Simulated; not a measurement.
# Planar faults of Rh

In-plane lattice held at the perfect crystal's; energies per fault against the perfect crystal. Materials are held in the type named, stable or not.

All values below come from PBE (plane waves to 420 eV, PAW). No spin–orbit coupling.

```tsv
fault	layers in the cell	energy (mJ/m²)	excess height (Å)
extrinsic fault in 3C	10	195	0.00
E fault in 2H	11	-245	+0.04
I1 fault in 2H	12	-70	+0.02
I2 fault in 2H	14	-150	+0.03
intrinsic fault in 3C	8	200	0.00
twin boundary in 3C	12	[?]	0.00
```

Q: Some entries are withheld; supply them.

A: 
- twin boundary in 3C, energy (mJ/m²): 100
